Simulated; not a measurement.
Consider GaN in the wurtzite structure (space group P6_3mc, No. 186).

```
CELL_PARAMETERS angstrom
      3.18312     0.00000     0.00000
     -1.59156     2.75667     0.00000
      0.00000     0.00000     5.18363
ATOMIC_POSITIONS crystal
  Ga 0.66667 0.33333 0.00099
  Ga 0.33333 0.66667 0.50099
  N  0.66667 0.33333 0.62421
  N  0.33333 0.66667 0.12421
```

Cartesian axes are those of the cell as printed.

Computed with r2SCAN (PAW, no spin-orbit coupling).

Free-standing slabs (4 atom(s) a layer) normal to the y axis with 15 Å of vacuum; in-plane cell held at bulk.

One change was made to it. Results:

```json
[
 {"quantity": "gap character", "base": "direct at Γ", "after": "direct at Γ"},
 {"quantity": "band gap", "base": "2.35 eV", "after": "1.97 eV"}
]
```

**Question.** Which change produced these results?
(A) 4 layers
(B) 1 layer
(C) 2 layers

**Answer.** A, 4 layers. For comparison, the band gap in the other runs: 1 layer gives 2.84 eV; 2 layers gives 2.28 eV.

No phonon test of stability was made. Labels are those of the standard path for the cell's own space group.
